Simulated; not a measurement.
# By hand: reaction energy

This concerns the reaction energy. Reaction: Pt (fcc) + Cl2 (gas) → PtCl2 (gas). The sign is products less reactants.

An isolated PtCl2 molecule (triplet, exactly linear) in a box of 11 × 11 × 16 Å. Symmetry can hold a linear molecule straight, so a bent shape or a singlet could lie lower and would lower the reaction energy.

Method: PAW, neutral cells at 0 K with nuclei at rest, on structures from PBE. The program runs with its PAW set soft_1. Other levels take these structures. The lattices are those relaxed with PBE, so at other levels the solids can be strained, which adds to the spread. A dispersion term (D3(BJ), or D4 for r2SCAN) was computed beside these levels and is taken off wherever the name lacks it. Space groups of crystals are read within 0.01 Å. Spin-orbit coupling is left out.

Total energies of the cells in eV, at zero smearing width. They compare only within one column; the weights balance every element.

| cell | atoms | weight | PBE | LDA |
|---|---|---|---|---|
| Pt (fcc) | 1 | −1 | -12524.70942 | -12246.23078 |
| PtCl2 (gas) | 3 | +1 | -14682.89026 | -14332.24680 |
| Cl2 (gas) | 2 | −1 | -2158.88823 | -2087.52267 |

PBE: − (-12524.70942) + (-14682.89026) − (-2158.88823) = 0.707 eV.

LDA: − (-12246.23078) + (-14332.24680) − (-2087.52267) = 1.507 eV.

What follows from the PBE value: Per mole of the reaction as written, 0.707 eV × 96.485 = 68.2 kJ.
